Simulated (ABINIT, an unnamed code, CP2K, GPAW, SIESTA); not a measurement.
**SrBi3 (Pm-3m, 4 atoms in the cell) computed with different codes at matched settings**

Self-consistent single point.

```xyz
4
Lattice="5.0497 0.0000 0.0000 0.0000 5.0497 0.0000 0.0000 0.0000 5.0497" Properties=species:S:1:pos:R:3 pbc="T T T"
Sr     0.0000     0.0000     0.0000
Bi     2.5248     2.5248     0.0000
Bi     0.0000     2.5248     2.5248
Bi     2.5248     0.0000     2.5248
```

Shared settings, as the unnamed code writes them: kpoints.mp_grid.grid = 5 5 5; scf.occupations.method = gaussian; scf.occupations.width = 0.0073 Ry. Potentials and cutoffs stand in the table.

| code | model | pressure (GPa) | cutoff |
|---|---|---|---|
| unnamed code | LDA (PW92), PAW files made with PBE | -3.15 | default |
| CP2K | LDA (Pade form), GPW, DZVP-MOLOPT-SR-GTH basis, GTH-PADE potentials (GTH_POTENTIALS) | -2.58 | grid 500 Ry |
| SIESTA | LDA PW92, numerical atomic orbitals DZP, PseudoDojo LDA standard norm-conserving potentials (rewritten from UPF to PSML) | -2.13 | grid 400 Ry |
| GPAW | LDA (Perdew-Wang 92), GPAW PAW datasets LDA (gpaw-data 1.0.1) | -3.14 | 600 eV |
| ABINIT | LDA (PW92), norm-conserving pseudopotentials (PseudoDojo nc-sr-04 LDA standard) | -3.23 | 70 Ry |

On the unnamed code's run: spin-orbit coupling is off.

The spread over the programs that give each value: pressure within 1.10 GPa.

CP2K and SIESTA use small atom-centred bases, whose incompleteness enters pressures, forces and empty levels differently from a plane-wave cutoff. The unnamed code's pressure is given at a fixed set of plane waves, as the other plane-wave codes print theirs. In the pressure, SIESTA (by 1.02) lies more than 1 GPa from the median of the plane-wave programs.

The starting cell comes from a database of computed structures (which also holds hypothetical and non-ambient phases and stackings), without a prior relaxation at this level. Its lattice was rescaled by a random factor within 2.5 % of one.

Left out of this page: Elk and FLEUR (not drawn, or without a comparable value).

Keys are those of the unnamed code.
